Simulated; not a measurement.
The parent structure is HfS2 in the CdI2 type structure (space group P-3m1, No. 164; a = 3.5475 Å, c = 5.5768 Å, as relaxed at the level below, which makes both shorter than measured; layered, stacked along the Cartesian z axis). Axes: x lies along a and z along c of the hexagonal cell.

Modification: tensile biaxial strain of 2.00 % in the plane normal to [001], as in epitaxy on a mismatched substrate; the out-of-plane cell vector and the atoms relax.

Calculations: PBEsol-D3(BJ) (PAW; 420 eV plane waves; scalar-relativistic without spin-orbit coupling).

Base, band edges from the VBM (valence, conduction): K -1.96, 2.29; H -2.20, 2.57; M -1.77, 0.62; L -1.05, 0.45; A -0.56, 1.53; Γ 0.00, 1.62 eV.

Question: Give the band edges at the high-symmetry points of the new zone, measured from its valence-band maximum.

Answer: 
| point | valence edge (eV) | conduction edge (eV) |
|---|---|---|
| Γ | 0.00 | 1.50 |
| M | -1.91 | 0.68 |
| K | -1.93 | 2.01 |
| A | -0.71 | 1.41 |
| L | -1.05 | 0.60 |
| H | -2.13 | 2.32 |

The gap is 0.60 eV, indirect, Γ → L.

With Hf present, leaving out spin-orbit coupling can change the band edges. No phonon test of stability was made.
